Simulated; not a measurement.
Consider a 30-atom cell of (Al,Ga)2O3 started in the corundum structure, site fractions Al 0.333, Ga 0.667, short-range order +0.06 in the first shell of the mixed sites (0 is random, a negative value favours unlike neighbours), space group P3 at the end, an ordered arrangement that its symmetry holds. Its start:

```
CELL_PARAMETERS angstrom
      4.97426     0.00000     0.00000
     -2.48713     4.30783     0.00000
      0.00000     0.00000    13.44979
ATOMIC_POSITIONS crystal
  Ga 0.00000 0.00000 0.85093
  Ga 0.66667 0.33333 0.19114
  Ga 0.33333 0.66667 0.53030
  Al 0.00000 0.00000 0.35317
  Al 0.66667 0.33333 0.68443
  Ga 0.33333 0.66667 0.02026
  Ga 0.00000 0.00000 0.14441
  Ga 0.66667 0.33333 0.47575
  Al 0.33333 0.66667 0.80928
  Al 0.00000 0.00000 0.65060
  Ga 0.66667 0.33333 0.97387
  Ga 0.33333 0.66667 0.31708
  O  0.03060 0.68084 0.41823
  O  0.68833 0.99787 0.74648
  O  0.36405 0.33336 0.08220
  O  0.65024 0.96940 0.41823
  O  0.30954 0.31167 0.74648
  O  0.96931 0.63595 0.08220
  O  0.96430 0.32142 0.58815
  O  0.62914 0.66414 0.91055
  O  0.29924 0.00200 0.25398
  O  0.67858 0.64287 0.58815
  O  0.33586 0.96500 0.91055
  O  0.99800 0.29724 0.25398
  O  0.35713 0.03570 0.58815
  O  0.03500 0.37086 0.91055
  O  0.70276 0.70076 0.25398
  O  0.31916 0.34976 0.41823
  O  0.00213 0.69046 0.74648
  O  0.66664 0.03069 0.08220
```

The mixing enthalpy is taken against the end members in the corundum type (which need not be the stable form of Ga2O3), relaxed in the same cell and mesh.

Method: PBE (plane waves to 420 eV, PAW). Scalar-relativistic, without spin–orbit coupling; PBE gaps are too small against experiment. Its k-point mesh 5×5×2, Fermi–Dirac width 0.01 eV.

```
end member  weight  volume per atom (Å³)  PBE gap (eV)
----------  ------  --------------------  ------------
Al2O3        0.333                  8.76          5.85
Ga2O3        0.667                 10.05          2.42
```

Predict the alloy's volume, bond lengths, mixing enthalpy and gap.

The volume per atom is 9.62 Å³ and the Ga–O bonds is 2.019 Å on average, from 1.931 to 2.141 (48). The Al–O bonds comes out as 1.955 Å on average, from 1.885 to 2.021 (24), the mixing enthalpy per site of the mixed sublattice comes out as 30 meV and the departure of the mean lattice parameter from Vegard's line comes out as under 0.15 %, inside the noise of the relaxations. The PBE gap over the mesh and listed points off it is 3.21 eV.
